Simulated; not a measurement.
## Hypothetical simple cubic Ni: ↑↓ start, q = (0, 1/2, 1/2), 2 atoms

The reference is Ni in the simple cubic structure (space group Pm-3m, No. 221; a = 2.289 Å; ferromagnetic; a hypothetical phase, not in the database extracts checked).

Perturbation: the moments start antiparallel in the pattern ↑↓ in a 2-atom cell (cell doubled with q = (0, 1/2, 1/2) in the reciprocal basis of the base), and the cell is relaxed again.

Computed with an electronic-structure code, PBEsol, PAW, cutoff 420 eV, no spin-orbit coupling. k-mesh 20×20×20 (Γ-centred); smearing 0.05 eV (Fermi–Dirac).

```json
[
 {"quantity": "volume per atom", "base": "12.00 Å³", "changed": "11.93 Å³", "shift": "-0.07 Å³"},
 {"quantity": "lattice parameter a", "base": "2.289 Å", "changed": "2.285 Å", "shift": "-0.004 Å"},
 {"quantity": "shortest interatomic distance", "base": "2.289 Å", "changed": "2.285 Å", "shift": "-0.004 Å"},
 {"quantity": "energy relative to the base (σ→0)", "base": "0.00 eV/atom", "changed": "+0.02 eV/atom", "shift": "+0.02 eV/atom"},
 {"quantity": "band gap", "base": "zero", "changed": "zero", "shift": "–"},
 {"quantity": "magnetic state", "base": "ferromagnetic", "changed": "non-magnetic", "shift": "–"},
 {"quantity": "largest site moment", "base": "0.53 μB", "changed": "0.00 μB", "shift": "-0.53 μB"}
]
```

The magnetic state is the one reached from the starting moments; the real material's order can differ, and small cells can't hold many antiferromagnetic ones. Stability against distortions was not tested. Starting moments died away, wholly or in part, for ↑↓ start, q = (0, 1/2, 1/2), 2 atoms; another magnetic solution may exist. Spin-polarised in the final run: base; the other runs are not.
